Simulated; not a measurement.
## PBE against r2SCAN: SrTiO3, uniaxial strain ε_zz = +1.08 %

Base system: SrTiO$_{3}$ in the cubic perovskite structure (space group Pm-3m, No. 221; a = 3.936 Å). Axes: x, y, z lie along the cube axes.

(Cell as relaxed with PBE.)

Levels (PAW, earlier PAW set): PBE (420 eV, spin-orbit coupling left out); r2SCAN (500 eV, no spin-orbit coupling).

Each level relaxes its own structure.

| base | PBE | r2SCAN |
|---|---|---|
| volume per atom | 12.20 Å³ | 11.93 Å³ |
| lattice parameter a | 3.936 Å | 3.908 Å |
| band gap | 1.85 eV | 2.27 eV |

One thing is altered: the cell is stretched by 1.08 % along z with no lateral relaxation, atoms relaxed at fixed cell.

```tsv
quantity	PBE	r2SCAN
band gap	1.80 eV	?
stress (xx, yy, zz, yz, xz, xy; compression positive)	(-1.03, -1.03, -3.19, 0.00, 0.00, 0.00) GPa	?
smallest direct gap	2.17 eV	?
```

Given the PBE results, estimate those of r2SCAN.


- band gap, r2SCAN: 2.22 eV
- stress (xx, yy, zz, yz, xz, xy; compression positive), r2SCAN: (-1.13, -1.13, -3.60, 0.00, 0.00, 0.00) GPa
- smallest direct gap, r2SCAN: 2.60 eV

PBE's band gap lies 0.42 eV below r2SCAN's; PBE's smallest direct gap lies 0.424 eV below r2SCAN's. Neither level is exact; r2SCAN is the comparison here, not a measurement.

Whether these cells are dynamically stable was not tested. The final runs are not spin-polarised. Many cubic perovskites are stable only at high temperature; tilts and polar distortions were not tested.
